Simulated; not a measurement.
Base system: SnSe2 in the CdI2 type structure (space group P-3m1, No. 164; a = 3.840 Å, c = 6.007 Å; layered, stacked along the Cartesian z axis).

Structures relaxed with Kohn–Sham DFT with the PBE-D3(BJ) functional, run with PAW and 420 eV plane waves, no spin-orbit coupling.

Base:

Simulated powder pattern, Mo Kα, λ = 0.71073 Å (kinematic, ideal powder, no thermal factors, no anomalous dispersion; the 10 strongest lines at most, above 2 %, up to 2θ = 40°):

```json
[
 {"2θ (°)": "6.78", "I/Imax (%)": "28", "hkl": "(001)"},
 {"2θ (°)": "14.03", "I/Imax (%)": "100", "hkl": "(011)"},
 {"2θ (°)": "18.35", "I/Imax (%)": "56", "hkl": "(102)"},
 {"2θ (°)": "21.33", "I/Imax (%)": "36", "hkl": "(110)"},
 {"2θ (°)": "23.91", "I/Imax (%)": "18", "hkl": "(103)"},
 {"2θ (°)": "25.62", "I/Imax (%)": "19", "hkl": "(201)"},
 {"2θ (°)": "28.28", "I/Imax (%)": "16", "hkl": "(022)"},
 {"2θ (°)": "33.58", "I/Imax (%)": "16", "hkl": "(121)"},
 {"2θ (°)": "34.97", "I/Imax (%)": "15", "hkl": "(114)"},
 {"2θ (°)": "35.69", "I/Imax (%)": "15", "hkl": "(212)"}
]
```

One thing is altered: every lattice vector is shortened by 2.50 %; the atoms relax in the strained cell.

After the change:

Simulated powder pattern, Mo Kα, λ = 0.71073 Å (kinematic, ideal powder, no thermal factors, no anomalous dispersion; the 10 strongest lines at most, above 2 %, up to 2θ = 40°):

```csv
2θ (°),d (Å),I/Imax (%),hkl
6.96,5.856,22,(001)
14.39,2.837,100,(011)
18.82,2.173,54,(102)
21.88,1.872,35,(110)
24.54,1.672,14,(103)
26.29,1.563,19,(201)
29.02,1.418,15,(022)
30.50,1.351,12,(113)
34.46,1.200,16,(121)
36.64,1.131,14,(212)
```

The indices refer to the base's conventional cell; one index is shown for lines that coincide.

No phonon test of stability was made.
